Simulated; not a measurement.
Unnamed-code run on Fe2Ge (P6mm, 3 atoms in the cell): self-consistent single point.

Computed with PBEsol, default PAW files made with PBE (plane waves; the unnamed code).

The change in words: lattice scaled by 0.98; basis.ecutwfc: 30.9 Ry → 12.5 Ry. Reference geometry:
```
Fe2Ge
1.0
    4.17612     0.00000     0.00000
   -2.08806     3.61663     0.00000
    0.00000     0.00000     2.63435
Fe Ge
2 1
Direct
  0.66667   0.33333   0.50000
  0.33333   0.66667   0.50000
  0.00000   0.00000   0.01898
```
Moments meant for the start (each program seeds them in its own way; μB, in the order of the atoms Fe Fe Ge): 4.0 4.0 0.0.

Reference input (self-consistent single point, DFT, PBEsol, plane waves, default PAW files made with PBE): basis.ecutwfc = 30.9 Ry; kpoints.mp_grid.grid = 7 7 8; hamiltonian.xc = pbesol; hamiltonian.pseudopotentials = {kind: paw} (the program's default PAW files); magnetization.spin_polarized = true; scf.occupations.method = fermi_dirac; scf.occupations.width = 0.0073 Ry. This run's input differs from it in these lines:

Unnamed-code input:
```diff
@@ -2,5 +2,5 @@
   lattice:
-    - [4.17612100, 0.00000000, 0.00000000]
-    - [-2.08806000, 3.61662600, 0.00000000]
-    - [0.00000000, 0.00000000, 2.63434900]
+    - [4.09259900, 0.00000000, 0.00000000]
+    - [-2.04629900, 3.54429300, 0.00000000]
+    - [0.00000000, 0.00000000, 2.58166200]
   atoms:
@@ -10,3 +10,3 @@
 basis:
-  ecutwfc: 30.9 Ry
+  ecutwfc: 12.5 Ry
 kpoints:
```

Output, abridged:

```
SCF iter   1: F=—  HF=-13077.608251 eV  |F-HF|=—  |Δ(HF+E_count)|=         —  Δρ=5.26e-1 (↑5.26e-1 ↓1.27e-1)  dr2=5.50e1  dr2_m=2.65e1  M=1.782 μB ∫|m|=1.877 μB  β_m=0.30  ethr=3.10e-3  ⟨swp⟩=4.6  Hψ=8718  notcnv=0
Mixer restart at iter 1: flushing history
all-band conjugate gradients solve this SCF's bands
preconditioner: auto → none
   [... lines left out ...]
SCF iter  17: F=—  HF=-13044.263805 eV  |F-HF|=—  |Δ(HF+E_count)|=  7.82e-11  Δρ=5.17e-7 (↑5.17e-7 ↓2.77e-7)  dr2=9.60e-11  dr2_m=2.08e-11  M=0.000 μB ∫|m|=0.000 μB  β_m=0.96  ethr=3.27e-12  ⟨swp⟩=1.6  Hψ=2977  notcnv=0  defer=156
SCF iter  18: F=-13044.263805 eV  HF=-13044.263805 eV  |F-HF|=7.28e-12  |Δ(HF+E_count)|=  5.09e-11  Δρ=1.87e-7 (↑1.46e-7 ↓1.87e-7)  dr2=1.98e-11  dr2_m=2.79e-13  M=0.000 μB ∫|m|=0.000 μB  ethr=1.00e-12  ⟨swp⟩=5.3  Hψ=8166  notcnv=0
SCF 1 converged in 18 iterations: F = -13044.263805 eV  dr2 = 1.98e-11
Crystal: 3 atoms, lattice volume = 37.448 Å³
Symmetry: 6 space group operations
k-points: 52 of 392 (time reversal used)
Initial density: read from a saved state, or passed on in memory by an earlier SCF of this step, an earlier step, the calling program or the single point that …
Starting moments: Σ|m| = 8 μB on 2 of 3 sites; this step starts from the density that it was given
Initial wavefunctions: those read from a saved state, or passed on in memory by an earlier step or the calling program
iter 1 solved again at ethr=1.00e-12 eV; its pass at ethr=2.17e-6 eV (dr2=1.99e-11 eV) is discarded
   [... lines left out ...]
preconditioner: auto → none
Crystal: 3 atoms, lattice volume = 37.448 Å³
preconditioner: auto → none
WARN: the starting moments were not kept: the SCF closed with an absolute magnetisation of 2.6e-6 μB, where they sum to 8 μB in size (2 sites) …
Absolute magnetization: 0.0000 μB (∫|ρ↑−ρ↓|, with the PAW one-centre terms)
Free energy (F): -13044.263805 eV
Fermi energy:    17.082204 eV
   [... lines left out ...]
  atom   3  Ge     0.00000000     0.00000000     0.21511899
--- Stress (GPa, compression-positive) ---
      -72.267126       0.000000      -0.000000
        0.000000     -72.267126      -0.000000
       -0.000000      -0.000000     -75.321618
  P = ⅓ Tr σ = -73.2853 GPa (-732.853 kbar)
  The stress holds the Pulay correction. Without it, at fixed plane waves, as pw.x and ABINIT print it: P = -1723.4970 GPa
```

The run converged in 25 iterations. Against the reference run the free energy goes up by 35.4 eV/atom, the pressure goes from -7.64 to -73.29 GPa, the largest force goes from 0.040 to 0.215 eV/Å and the size of the net moment goes from 1.69 to 0.00 μB/atom.

The starting cell comes from a database of computed structures (which also holds hypothetical and non-ambient phases and stackings), without a prior relaxation at this level. Its lattice was rescaled by up to half a per cent. One atom was moved a little off its site on purpose. For this run, on top of that: lattice scaled by 0.98. The starting moments vanished: the run ended non-magnetic, which need not be the lowest state. The program warned that a starting moment was not kept. The unnamed code's pressure includes its estimate of the finite-basis (Pulay) stress. Without the estimate this run gives -1723.50 GPa. The cutoff of 12.5 Ry lies far below what these files need: the jump in energy and the strongly negative pressure are basis-set errors, not effects of the compression (which by itself would raise the pressure), and the loss of the moment can't be put down to the compression either.

Cost on one core of a shared machine: roughly 40 s.
